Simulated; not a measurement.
Base system: La₃Ni₂O₇ (space group I4/mmm, No. 139; a = 3.7916 Å, c = 20.0148 Å; non-magnetic; the untilted tetragonal structure reported under high pressure, relaxed here at zero pressure, where the real compound is orthorhombic with tilted octahedra). Axes: x, y, z lie along a, b, c of the conventional cell.

The values are results of DFT with PBEsol, PAW potentials and a 420 eV plane-wave cutoff, no SOC, not measurements.

Before the change:

Pressure: 0.0 GPa

One thing is altered: uniaxial strain ε_xx = +1.32 %, all other strain components held at zero; the atoms relax in the strained cell.

What does the calculation give for the largest internal atomic displacement after the change?

The largest internal atomic displacement comes out as 0.011 Å.

What does the calculation give for the pressure after the change?

The pressure (mean of the normal stresses, compression positive) goes from zero to -2.3 GPa.

Whether these cells are dynamically stable was not tested. Starting moments died away, wholly or in part, for the base; another magnetic solution may exist. No Hubbard U is applied and the magnetic state is the run's own (La3Ni2O7 not spin-polarised; La3Ni2O7 non-magnetic); small cells can't hold the antiferromagnetic order that many such compounds have, so gaps and moments can be off. All final runs are without spin polarisation. An odd electron count without spin: La3Ni2O7.
